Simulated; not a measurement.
Relaxation of the outer planes of the (10-10) surface of wurtzite BeO in its 1x1 cell (cut with top plane Be + O, bottom plane Be + O), outermost plane spacing 0.78 Å in the ideal cut.

The numbers are results of PBE (plane waves to 420 eV, PAW), not measurements.

Model: 24-atom slab, Be12O12, 12.5 Å thick at the start, 9x6x1 mesh, Fermi-Dirac 0.025 eV, dipole correction, all atoms relaxed; start symmetry kept, larger cells not searched; no spin, no spin-orbit, no U.

```csv
plane,atoms,bulk spacing to the next (Å),relaxed spacing (Å),change (%),rumpling (Å)
1,O + Be,0.783,0.549,-29.9,0.23 (O outermost)
2,O + Be,1.566,1.672,6.8,0.07 (Be outermost)
```
